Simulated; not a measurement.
A structure of rock-salt TiC (0 0 1) on rock-salt MgO (0 0 1) (film strained to the substrate, started from cuts of the bulks and a machine-learned relaxation; slabs Mg8O8 and C6Ti6, which can lie off the formulas) off equilibrium:

```yaml
crystal:
  lattice:
    - [3.00777, 0.00000, 0.08799]
    - [0.00000, 3.00777, 0.03834]
    - [2.16650, -0.35715, 30.60323]
  atoms:
    - { symbol: Mg, position: [0.09408, 0.05099, 0.10704] }
    - { symbol: Mg, position: [0.68064, 0.55365, 0.03602] }
    - { symbol: Mg, position: [0.94769, 0.05174, 0.24652] }
    - { symbol: Mg, position: [0.51946, 0.55018, 0.17675] }
    - { symbol: Mg, position: [0.81520, 0.05801, 0.38620] }
    - { symbol: Mg, position: [0.37907, 0.55516, 0.31633] }
    - { symbol: Mg, position: [0.69710, 0.05591, 0.52746] }
    - { symbol: Mg, position: [0.25560, 0.55817, 0.45605] }
    - { symbol: O, position: [0.59390, 0.55111, 0.10790] }
    - { symbol: O, position: [0.17831, 0.05362, 0.03862] }
    - { symbol: O, position: [0.44803, 0.55190, 0.24655] }
    - { symbol: O, position: [0.01926, 0.05029, 0.17711] }
    - { symbol: O, position: [0.31597, 0.55793, 0.38574] }
    - { symbol: O, position: [0.87967, 0.05517, 0.31622] }
    - { symbol: O, position: [0.19988, 0.55579, 0.52490] }
    - { symbol: O, position: [0.75667, 0.05804, 0.45519] }
    - { symbol: C, position: [0.06000, 0.54699, 0.67369] }
    - { symbol: C, position: [0.63047, 0.04787, 0.60110] }
    - { symbol: C, position: [0.91989, 0.55098, 0.81818] }
    - { symbol: C, position: [0.48997, 0.04801, 0.74595] }
    - { symbol: C, position: [0.76624, 0.55510, 0.96277] }
    - { symbol: C, position: [0.34700, 0.05380, 0.89042] }
    - { symbol: Ti, position: [0.55953, 0.04634, 0.67437] }
    - { symbol: Ti, position: [0.12803, 0.54777, 0.60369] }
    - { symbol: Ti, position: [0.42113, 0.05120, 0.81793] }
    - { symbol: Ti, position: [0.99008, 0.54744, 0.74620] }
    - { symbol: Ti, position: [0.27201, 0.05502, 0.96022] }
    - { symbol: Ti, position: [0.84812, 0.55403, 0.88968] }
```

Method: PBE (plane waves to 420 eV, PAW). Scalar-relativistic, without spin–orbit coupling; the runs are not spin-polarised. Its k-point mesh 10×10×1, Fermi–Dirac width 0.05 eV.

What forces act on the atoms (eV/Å, in the order given), and what is the pressure?


```json
[
 {"atom": "Mg1", "Fx": "0.036", "Fy": "0.003", "Fz": "0.460"},
 {"atom": "Mg2", "Fx": "-0.049", "Fy": "-0.018", "Fz": "0.902"},
 {"atom": "Mg3", "Fx": "0.020", "Fy": "0.010", "Fz": "0.048"},
 {"atom": "Mg4", "Fx": "0.013", "Fy": "0.010", "Fz": "0.218"},
 {"atom": "Mg5", "Fx": "0.031", "Fy": "-0.011", "Fz": "-0.231"},
 {"atom": "Mg6", "Fx": "0.031", "Fy": "-0.002", "Fz": "-0.066"},
 {"atom": "Mg7", "Fx": "-0.012", "Fy": "-0.003", "Fz": "-0.860"},
 {"atom": "Mg8", "Fx": "0.018", "Fy": "-0.008", "Fz": "-0.409"},
 {"atom": "O9", "Fx": "0.062", "Fy": "0.015", "Fz": "-0.517"},
 {"atom": "O10", "Fx": "0.018", "Fy": "0.005", "Fz": "-0.937"},
 {"atom": "O11", "Fx": "0.016", "Fy": "0.008", "Fz": "-0.017"},
 {"atom": "O12", "Fx": "0.026", "Fy": "0.015", "Fz": "-0.172"},
 {"atom": "O13", "Fx": "0.017", "Fy": "-0.018", "Fz": "0.211"},
 {"atom": "O14", "Fx": "0.020", "Fy": "-0.004", "Fz": "0.054"},
 {"atom": "O15", "Fx": "-0.057", "Fy": "-0.039", "Fz": "0.872"},
 {"atom": "O16", "Fx": "-0.005", "Fy": "-0.020", "Fz": "0.512"},
 {"atom": "C17", "Fx": "0.005", "Fy": "-0.001", "Fz": "0.069"},
 {"atom": "C18", "Fx": "-0.018", "Fy": "0.016", "Fz": "0.597"},
 {"atom": "C19", "Fx": "-0.003", "Fy": "0.000", "Fz": "0.012"},
 {"atom": "C20", "Fx": "0.015", "Fy": "0.004", "Fz": "-0.028"},
 {"atom": "C21", "Fx": "0.084", "Fy": "-0.013", "Fz": "-0.616"},
 {"atom": "C22", "Fx": "-0.029", "Fy": "-0.006", "Fz": "-0.126"},
 {"atom": "Ti23", "Fx": "-0.014", "Fy": "0.032", "Fz": "0.091"},
 {"atom": "Ti24", "Fx": "0.001", "Fy": "0.036", "Fz": "-0.681"},
 {"atom": "Ti25", "Fx": "-0.051", "Fy": "-0.008", "Fz": "0.005"},
 {"atom": "Ti26", "Fx": "-0.011", "Fy": "0.032", "Fz": "-0.013"},
 {"atom": "Ti27", "Fx": "-0.105", "Fy": "-0.022", "Fz": "0.710"},
 {"atom": "Ti28", "Fx": "-0.058", "Fy": "-0.013", "Fz": "-0.089"}
]
```

Pressure: 1.82 GPa.
